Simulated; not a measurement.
Take KI in the rock salt structure (space group Fm-3m, No. 225) as the base.

```xyz
2
Lattice="0.0000 3.5912 3.5912 3.5912 0.0000 3.5912 3.5912 3.5912 0.0000" Properties=species:S:1:pos:R:3 pbc="T T T"
K      0.0000     0.0000     0.0000
I      3.5912     3.5912     3.5912
```

Method: PBE, scalar-relativistic without spin-orbit coupling.

Before the change:

Electron mass: 0.34 mₑ (at Γ)
Width of the top valence band: 0.54 eV
Valley order: Γ 3.86 eV; X along ⟨100⟩ 5.02 eV
Lattice parameter a: 718.2 pm
Hole mass: 0.51, 2.8, 2.8 mₑ (at Γ)

Modification: cell and atoms relaxed at a pressure of 5 GPa.

Q: How does this affect the electron mass, width of the top valence band, valley order, lattice parameter a and hole mass?

A: The electron mass becomes 1.2 mₑ along k, 0.37 mₑ across (at X) (base: 0.34 mₑ (at Γ)); the width of the top valence band increases by 0.35 eV to 0.89 eV; the valley order (the lowest conduction-band minima on the path, energy above the VBM, named in the base's zone) changes from Γ 3.86 eV; X along ⟨100⟩ 5.02 eV to X along ⟨100⟩ 4.50 eV; Γ 4.52 eV; the lattice parameter a drops by 58.6 pm, from 718.2 pm to 659.6 pm; the hole mass (degenerate bands, along [100]) changes from 0.51, 2.8, 2.8 mₑ (at Γ) to 0.35, 2.0, 2.0 mₑ (at Γ).

With I present, leaving out spin-orbit coupling can change the band edges. The levels and masses belong to the bands next to the band gap. Load acts through the strain it causes; cell and atoms are relaxed under it. Masses are band curvatures over ±0.01 Å⁻¹ around the edge. Along k means along the line from Γ to the band edge. Whether these cells are dynamically stable was not tested. The rock salt structure was kept under pressure; real KI changes to the CsCl structure well below 5 GPa, so the compressed cell is hypothetical.
